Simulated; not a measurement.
Pressure series in GaCuSe2

The parent structure is GaCuSe$_{2}$ in the chalcopyrite structure (space group I-42d, No. 122; a = 5.6719 Å, c = 11.2625 Å).

Cell and atoms are relaxed at each pressure.

All numbers come from DFT with PBE, PAW potentials and a 420 eV plane-wave cutoff, scalar-relativistic without spin-orbit coupling.

| change | lattice parameter a | band gap |
|---|---|---|
| base | 5.672 Å | zero |
| pressure 1.8 GPa | 5.620 Å | 0.10 eV |
| pressure 4.2 GPa | 5.560 Å | 0.24 eV |
| pressure 9 GPa | 5.463 Å | 0.48 eV |
| pressure 18 GPa | 5.329 Å | 0.85 eV |
| pressure 30 GPa | 5.204 Å | 1.24 eV |
| pressure 45 GPa | 6.535 Å | zero |
| pressure 60 GPa | 6.418 Å | zero |

The mesh was chosen for an insulator and is coarse for the gapless case. From pressure 45 GPa on, the axis ratios lie over 15 % from the base's, so the cell there is far from its starting form. Load acts through the strain it causes; cell and atoms are relaxed under it. Whether these cells are dynamically stable was not tested. No other phases were tried under pressure. The final runs are not spin-polarised. The zero or small gap of GaCuSe2 can change with the level of theory.
